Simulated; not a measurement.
## Several settings converged on PbTiO₃ (P4mm, 5 atoms in the cell)

```
CELL_PARAMETERS angstrom
      3.88830     0.00000     0.00000
      0.00000     3.88830     0.00000
      0.00000     0.00000     4.13755
ATOMIC_POSITIONS crystal
  Ti 0.50000 0.50000 0.55008
  Pb 0.00000 0.00000 0.00000
  O  0.50000 0.50000 0.11200
  O  0.00000 0.50000 0.61200
  O  0.50000 0.00000 0.61200
```

Base method: PBE (plane waves, PAW).

Base settings: basis.ecutwfc = 420 eV; kpoints.mp_grid.grid = 6 6 6; hamiltonian.xc = pbe; hamiltonian.pseudopotentials = {kind: paw} (the program's default PAW files); scf.occupations.method = fermi_dirac; scf.occupations.width = 0.02 eV.

The count of work is k-points × plane waves × bands × iterations; it is no time. 

**The cutoff for other potential files**

Level: DFT, PBE, plane waves, harder PAW files (source: dft).

In this ladder: hamiltonian.pseudopotentials = {kind: paw, source: dft}.

The second cell is the first with its lattice scaled by 0.98.

The mesh stays at the base's, so the ladder's end is converged at best in this setting alone.

The first pressure column holds the program's estimate of the finite-basis (Pulay) stress, which hides part of the cutoff error; the other is without it.

Only quantities that move along the ladder and can be compared are tabulated.

```tsv
basis.ecutwfc	free energy less the last step's (meV/atom)	energy of the compressed cell less the first (meV/atom)	pressure (GPa)	pressure without the Pulay estimate (GPa)	largest difference of a force vector from the last step's (eV/Å)	count of work / last
420 eV	1223.12	54.31	6.67	-57.41	0.492	0.100
510 eV	326.15	54.20	5.82	-15.61	0.031	0.13
650 eV	33.32	54.09	5.69	2.40	0.005	0.20
790 eV	1.98	54.47	5.74	5.46	0.000	0.27
930 eV	0.40	54.47	5.74	5.74	0.000	0.35
1115 eV	0.24	54.47	5.74	5.73	0.000	0.46
1395 eV	0.14	54.47	5.74	5.74	0.000	0.65
1860 eV	0.00	54.47	5.74	5.74	0.000	1.0
```

Coarsest basis.ecutwfc that holds the energy of the compressed cell less the first within 0.2 meV/atom of the last step, with all finer ones: 790 eV, at 0.27 of the last step's count of work; the step before is off by 0.38 meV/atom.

Coarsest basis.ecutwfc that holds the free energy within 0.5 meV/atom of the last step, with all finer ones: 930 eV, at 0.35 of the last step's count of work; the step before is off by 2.0 meV/atom.

Coarsest basis.ecutwfc that holds the pressure within 0.5 GPa of the last step, with all finer ones: 510 eV, at 0.13 of the last step's count of work; the step before is off by 0.93 GPa.

The energy difference between the two cells stays within 1 meV/atom of the last step's from 420 eV on, the total only from 930 eV on: much of the error is common to both cells and cancels.

At the lowest cutoff the pressure without the Pulay estimate lies 63.2 GPa under the last step's, the usual sign of Pulay stress in an incomplete plane-wave basis.

**The density cutoff**

The second cell is the first with its lattice scaled by 0.98.

The mesh stays at the base's, so the ladder's end is converged at best in this setting alone.

Only quantities that move along the ladder and can be compared are tabulated.

```tsv
basis.ecutrho_ratio	free energy less the last step's (meV/atom)	energy of the compressed cell less the first (meV/atom)	pressure (GPa)
2	-1.98	52.70	6.14
3	0.11	54.37	5.71
4	0.01	54.39	5.72
5	0.01	54.39	5.72
6	0.00	54.39	5.72
8	0.00	54.39	5.72
10	0.00	54.39	5.72
12	0.00	54.39	5.72
16	0.00	54.39	5.72
```

Coarsest basis.ecutrho_ratio that holds the energy of the compressed cell less the first within 1 meV/atom of the last step, with all finer ones: 3; the step before is off by 1.7 meV/atom.

Coarsest basis.ecutrho_ratio that holds the free energy within 0.5 meV/atom of the last step, with all finer ones: 3; the step before is off by 2.0 meV/atom.

Coarsest basis.ecutrho_ratio that holds the pressure within 0.1 GPa of the last step, with all finer ones: 3; the step before is off by 0.41 GPa.

On the base run: the starting cell has typed, rounded lattice constants, without a prior relaxation at this level. Its lattice was rescaled by up to half a per cent. One atom was moved a little off its site on purpose. In the base run, with a pressure of about 6 GPa the cell is away from its equilibrium volume at this level.

Keys are those of the program.
